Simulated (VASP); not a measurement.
Pb: stress against strain

Pb (fcc, Fm-3m, 31.757 Å³/atom and stress up to 0.08 GPa in the relaxed cell, cube axes along x, y and z) under an equal strain ε along x and y, with z held. PBE in VASP (plane waves, PAW), 480 eV, 16×16×16 Γ-centred mesh, Methfessel-Paxton smearing 0.10 eV. Stress is positive for a compressed cell.

Here s stands for strain and y for stress xx.

| strain (%) | stress xx (GPa) |
|---|---|
| -3.00 | ? |
| -1.50 | 1.46 |
| -1.00 | 0.96 |
| -0.50 | 0.50 |
| 0.00 | 0.08 |
| 0.50 | -0.32 |
| 1.00 | -0.70 |
| 1.50 | -1.07 |

The 7 complete rows are fitted with a straight line, y against s. Means: s 0, y 0.130. About the means, the sum of products is -5.8650 and the sum of squares of s is 7.0000; the slope is their ratio. Least squares gives y = 0.130 - 0.8379·s. Residuals (row less fit): 0.073, -0.008, -0.049, -0.050, -0.031, 0.008, 0.057; standard error 0.054 (degrees of freedom: 5). The slope gives the elastic constants C11 + C12 = about 84 GPa.

What does the fit predict for y at s = -3.00, and how far is the calculated value from it?

y = 0.130 - 0.8379 × (-3.0) = 2.644 GPa. The calculation gives 3.24 GPa, 0.596 GPa above the prediction (13.8 % of the range of y in the table). The row lies outside the fitted rows, so this is an extrapolation. From the scatter of the fitted rows alone, a prediction at this place has a standard error of 0.084 GPa, so the miss is 7.1 times that.

A polynomial of degree 2 through the 12 other runs of the series gives 3.12 there, so most of the miss is curvature that the fit leaves out. In a metal these values are sensitive to mesh and smearing; energies are taken to zero smearing, stresses follow the free energy. Spin-orbit coupling is left out, which can shift these values for the heavy elements here. Rows are the converged runs of the series near zero and its far end, less any whose ions stayed unrelaxed beside relaxed ones; series whose fitted rows scatter by over a few per cent of the range, as at a crossing or softening among them, aren't shown in this form. Most that stay on the fit to the last digits aren't either.
